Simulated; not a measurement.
## TiSe2, thickness series

Take TiSe2 in the CdI2 type structure (space group P-3m1, No. 164; a = 3.4810 Å, c = 5.8719 Å; layered, stacked along the Cartesian z axis) as the base.

Free-standing slabs (3 atom(s) a layer) normal to the stacking axis with 15 Å of vacuum; in-plane cell relaxed.

Method: PBE-D3(BJ), no spin-orbit coupling.

Notes on the quantities. excess energy per area of both faces: slab less bulk energy over the cell's area: twice a surface energy; uncertain by up to 0.2 J/m².

| case | excess energy per area of both faces | thickness between the outermost nuclei | shortest interatomic distance | in-plane lattice parameter a |
|---|---|---|---|---|
| base | – | – | 2.540 Å | 3.481 Å |
| 1 layer | (withheld) | 3.13 Å | (withheld) | 3.483 Å |
| 2 layers | 0.6 J/m² | 9.07 Å | 2.539 Å | 3.480 Å |
| 3 layers | 0.6 J/m² | (withheld) | 2.538 Å | 3.479 Å |
| 4 layers | 0.6 J/m² | (withheld) | 2.538 Å | 3.479 Å |

Complete the table.


- 1 layer, excess energy per area of both faces: 0.57 J/m²
- 1 layer, shortest interatomic distance: 2.548 Å
- 3 layers, thickness between the outermost nuclei: 14.97 Å
- 4 layers, thickness between the outermost nuclei: 20.85 Å

Slab and bulk use different k-meshes, which limits the precision of the excess energy. No phonon test of stability was made. All final runs are without spin polarisation.
